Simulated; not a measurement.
An unnamed-code run: a single point on PbTiO3 with a change (uniaxial strain ε_xx = −3.93 %), its geometry relaxed with PBEsol; DFT with r2SCAN, PAW potentials and a 500 eV plane-wave cutoff in the unnamed code, no spin-orbit coupling.

Input:

Unnamed-code input:
```yaml
crystal:
  lattice:
    - [3.7087221857, 0, 0]
    - [0, 3.8604373745, 0]
    - [0, 0, 4.2601021299]
  atoms:
    - { symbol: Ti, position: [0.5, 0.5, 0.4691814639] }
    - { symbol: Pb, position: [0, 0, -0.0027091138] }
    - { symbol: O, position: [0.5, 0.5, 0.8847320592] }
    - { symbol: O, position: [0.5, 0, 0.3862687956] }
    - { symbol: O, position: [0, 0.5, 0.3685267952] }
basis: { ecutwfc: 500, ecutrho_ratio: 4, xc_grid: 4, fft_grid_basis: typed }
kpoints: { mp_grid: { grid: [9, 9, 8] } }
hamiltonian:
  xc: r2scan
  dispersion: none
  pseudopotentials: { kind: paw }
scf: { occupations: { method: fermi_dirac, width: 0.05 }, convergence: { dr2_threshold: 0.0000000005 } }
output: { forces: true, stress: true }
checkpoint: { write: state.ck, write_every: 1000 }
```

Output:

```
WARN dft: RAYON_NUM_THREADS=2 ignored (pool sized by the plan → 2); use --threads N
Pseudopotentials: kind: paw
Pseudopotential: Ti, paw, valence charge 12
Pseudopotential: Pb, paw, valence charge 14
Pseudopotential: O, paw, valence charge 6
Functional definition: r2SCAN
Crystal: 5 atoms, lattice volume = 60.993 Å³
Basis set: ecut = 500 eV, 1545 PW (Γ), exchange–correlation on 120×120×128 points (64 copies of the dense FFT grid, shifted against one another)
Bands: 27, of which v1, the nominal top of the filled ones, is band 22 counted from 1 (21 counted from 0)
Symmetry: 4 space group operations
Space group: Pmm2 (ITA 25), of the structure as read, at distance tolerance 3.9e-5 Å
k-points: 125 of 648 (time reversal used)
PAW frozen core: Ti, regenerated for the run's functional
PAW frozen core: Pb, regenerated for the run's functional
PAW frozen core: O, regenerated for the run's functional
Initial density: superposition of atomic densities (neutral atoms: chi_scale 0, normalization atom), corrected by the library's trained network
Initial wavefunctions: pseudopotential atomic-orbital guess
Eigensolver: davidson
Functional: x = r2scan, c = r2scan; τ floored in thin density (d = 2e-4 eV/Å³)
SCF iter   1: F=—  HF=-16135.724204 eV  |F-HF|=—  |Δ(HF+E_count)|=         —  Δρ=2.01e-2  dr2=2.99e-1  dr2_τ=2.51e-1  ethr=1.77e-3  ⟨swp⟩=6.4  Hψ=16286  notcnv=0
all-band conjugate gradients solve this SCF's bands
preconditioner: auto → Resta (q_TF=auto, 2.584 Å⁻¹)
SCF iter   2: F=—  HF=-16135.778774 eV  |F-HF|=—  |Δ(HF+E_count)|=   5.46e-2  Δρ=9.09e-3  dr2=2.59e-2  dr2_τ=1.36e-2  ethr=6.79e-4  ⟨swp⟩=2.6  Hψ=7510  notcnv=0  defer=120
SCF iter   3: F=—  HF=-16135.776282 eV  |F-HF|=—  |Δ(HF+E_count)|=   2.49e-3  Δρ=3.41e-3  dr2=4.03e-3  dr2_τ=3.75e-4  ethr=5.90e-5  ⟨swp⟩=2.2  Hψ=5690  notcnv=0  defer=120
SCF iter   4: F=—  HF=-16135.776418 eV  |F-HF|=—  |Δ(HF+E_count)|=   1.35e-4  Δρ=1.34e-3  dr2=5.85e-4  dr2_τ=1.33e-4  ethr=9.16e-6  ⟨swp⟩=2.9  Hψ=5748  notcnv=0  defer=120
SCF iter   5: F=—  HF=-16135.776432 eV  |F-HF|=—  |Δ(HF+E_count)|=   1.40e-5  Δρ=3.42e-4  dr2=4.67e-5  dr2_τ=1.02e-5  ethr=1.33e-6  ⟨swp⟩=2.0  Hψ=5190  notcnv=0  defer=120
SCF iter   6: F=—  HF=-16135.776435 eV  |F-HF|=—  |Δ(HF+E_count)|=   3.46e-6  Δρ=1.04e-4  dr2=5.93e-6  dr2_τ=8.32e-7  ethr=1.06e-7  ⟨swp⟩=2.0  Hψ=5425  notcnv=0  defer=120
SCF iter   7: F=—  HF=-16135.776436 eV  |F-HF|=—  |Δ(HF+E_count)|=   7.08e-7  Δρ=2.94e-5  dr2=5.68e-7  dr2_τ=3.13e-8  ethr=1.35e-8  ⟨swp⟩=2.0  Hψ=4963  notcnv=0  defer=120
SCF iter   8: F=—  HF=-16135.776436 eV  |F-HF|=—  |Δ(HF+E_count)|=   4.67e-7  Δρ=1.10e-5  dr2=8.21e-8  dr2_τ=5.85e-9  ethr=1.29e-9  ⟨swp⟩=2.2  Hψ=5415  notcnv=0  defer=120
SCF iter   9: F=—  HF=-16135.776436 eV  |F-HF|=—  |Δ(HF+E_count)|=   2.59e-9  Δρ=7.17e-6  dr2=2.88e-8  dr2_τ=3.30e-9  ethr=1.87e-10  ⟨swp⟩=2.0  Hψ=5485  notcnv=0  defer=120
SCF iter  10: F=—  HF=-16135.776436 eV  |F-HF|=—  |Δ(HF+E_count)|=   5.36e-9  Δρ=1.11e-6  dr2=8.48e-10  dr2_τ=8.91e-11  ethr=6.54e-11  ⟨swp⟩=2.0  Hψ=5392  notcnv=0  defer=120
SCF iter  11: F=-16135.776436 eV  HF=-16135.776436 eV  |F-HF|=1.27e-11  |Δ(HF+E_count)|=  2.00e-10  Δρ=4.19e-7  dr2=1.00e-10  dr2_τ=7.14e-12  ethr=1.14e-12  ⟨swp⟩=5.0  Hψ=12122  notcnv=0
SCF 1 converged in 11 iterations: F = -16135.776436 eV  dr2 = 1.00e-10
SCF converged after 11 iterations
Free energy (F): -16135.776436 eV
Harris-Foulkes:  -16135.776436 eV  (|F-HF|=1.27e-11)
Internal energy: -16135.776436 eV  (E = F + TS)
E sigma→0 (E₀):  -16135.776436 eV
Fermi energy:    11.863652 eV
--- Per-component energies (eV) ---
  E_band       = -189.170410
  E_kinetic    = 1094.299708
  E_local      = -2640.122081  (includes V_loc(G=0)·N_el)
  E_nonlocal   = 495.884271
  E_hartree    = 1023.240378
  E_xc         = -526.562056
  E_vxc        = -601.391597  (∫ρ·V_xc dr)
  E_paw        = -11964.616085  (= ΣΔE_a)
  E_vpaw       = -624.294478  (= ΣTr[D̂ρ^β])
  E_aug_tail   = 0.003175  (compensation charges beyond the density's cutoff)
  E_vtau       = 39.969985  (kinetic-family band-sum trace: ∫τ·v_τ [+ j·A + Jᵃ·Aᵃ] dr)
  E_ewald      = -3618.519969
  E_core_change = 0.616223  (= ΣΔE_core)
  E_smearing   = -0.000000  (= −TS)
  E_closure    = -0.000000  (closes the sum)
  Σ components = -16135.776436   (vs F -16135.776436, Δ=0.00e0)
  [band-id]    e_kinetic+e_local+e_nonlocal+2·e_hartree+e_vxc+e_vpaw+e_augmentation_tail+e_vtau = -189.170259   (vs E_band -189.170410, Δ=1.51e-4)
--- Forces (eV/Å), atoms counted from 1 ---
  atom   1  Ti    -0.00000000     0.00000000     0.07104119
  atom   2  Pb    -0.00000000     0.00000000     0.00707640
  atom   3  O     -0.00000000     0.00000000    -0.06005628
  atom   4  O      0.00000000     0.00000000    -0.01956526
  atom   5  O      0.00000000     0.00000000     0.00180948
  max |Σ_I F_I| component: 3.06e-4 eV/Å
--- Stress (GPa, compression-positive) ---
       13.721597      -0.000000       0.000000
       -0.000000       7.236883      -0.000000
        0.000000      -0.000000       5.462645
  P = ⅓ Tr σ = 8.8070 GPa (88.070 kbar)
  The stress holds the Pulay correction. Without it, at fixed plane waves, as pw.x and ABINIT print it: P = 8.7235 GPa
  The stress includes an estimate of the error left by incomplete SCF convergence (largest component -0.0001 GPa).
--- Band table ---
  band table: none
```

Single points use the geometry relaxed with PBEsol. Spin-orbit coupling, missing from the scalar runs, can matter with Pb. No phonon test of stability was made. The final runs are not spin-polarised. The cell was made from PbTiO3 (space group P4mm, No. 99) by this change: uniaxial strain ε_xx = −3.93 %.
